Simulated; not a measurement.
## Ce under a change: Ce → Lu

Take Ce in the fcc (Cu type) structure (space group Fm-3m, No. 225; a = 4.732 Å) as the base.

It is then changed as follows: every Ce is replaced by Lu, then cell and atoms are relaxed.

Calculations: PBE, without spin-orbit coupling, earlier PAW set. k-mesh 16×16×16 (Γ-centred); smearing 0.05 eV (Fermi–Dirac), for the changed cell.

```json
[
 {"quantity": "lattice parameter a", "base": "4.732 Å", "changed": "4.874 Å", "shift": "+0.142 Å"},
 {"quantity": "space group", "base": "Fm-3m (No. 225)", "changed": "Fm-3m (No. 225)", "shift": "–"},
 {"quantity": "band gap", "base": "zero", "changed": "zero", "shift": "–"}
]
```

Final structure:

```yaml
crystal:
  lattice:
    - [0.00000, 2.43701, 2.43701]
    - [2.43701, 0.00000, 2.43701]
    - [2.43701, 2.43701, 0.00000]
  atoms:
    - { symbol: Lu, position: [0.00000, 0.00000, 0.00000] }
```

The 4f electrons are in the valence with no U and their state was not checked, so volumes and moments can be off. Whether these cells are dynamically stable was not tested. As relaxed here, Lu is a hypothetical phase, not in the database extracts checked. Seeded moments were not kept for the base. The final runs are not spin-polarised.
